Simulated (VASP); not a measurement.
## BaHfO3: stress against strain

BaHfO3 (cubic perovskite, Pm-3m, 14.833 Å³/atom and stress up to 0.20 GPa in the relaxed cell, cube axes along x, y and z) under a strain ε along a cube axis (axis z), the other axes held. PBE in VASP (plane waves, PAW), 600 eV, 8×8×8 Γ-centred mesh, Gaussian smearing 0.05 eV; ions are relaxed, or left where forces stay under 0.02 eV/Å, within the symmetry of each cell. Stress is positive for a compressed cell.

Here s stands for strain and y for stress zz.

| strain (%) | stress zz (GPa) |
|---|---|
| -2.00 | ? |
| -1.00 | 3.11 |
| -0.50 | 1.41 |
| 0.00 | -0.20 |
| 0.50 | -1.71 |
| 1.00 | -3.15 |

Fit y against s with a straight line, and predict the withheld value at s = -2.00.

Means: s 0, y -0.108. About the means, the sum of products is -7.8200 and the sum of squares of s is 2.5000; the slope is their ratio. Least squares gives y = -0.108 - 3.1280·s. Residuals (row less fit): 0.090, -0.046, -0.092, -0.038, 0.086; standard error 0.096 (degrees of freedom: 3). The slope gives the elastic constant C11 = 313 ± 6 GPa (± standard error of the fit, which holds the terms cut off). At the withheld row, y = -0.108 - 3.1280 × (-2.0) = 6.148 GPa. The calculation gives 6.78 GPa, 0.632 GPa above the prediction (6.4 % of the range of y in the table). The row lies outside the fitted rows, so this is an extrapolation. From the scatter of the fitted rows alone, a prediction at this place has a standard error of 0.160 GPa, so the miss is 4.0 times that.

A polynomial of degree 2 through the 8 other runs of the series gives 6.75 there, so most of the miss is curvature that the fit leaves out. The primitive cell can neither tilt nor turn polar against its symmetry, as such crystals can under strain. Rows are the converged runs of the series near zero and its far end, less any whose ions stayed unrelaxed beside relaxed ones; series whose fitted rows scatter by over a few per cent of the range, as at a crossing or softening among them, aren't shown in this form. Most that stay on the fit to the last digits aren't either.
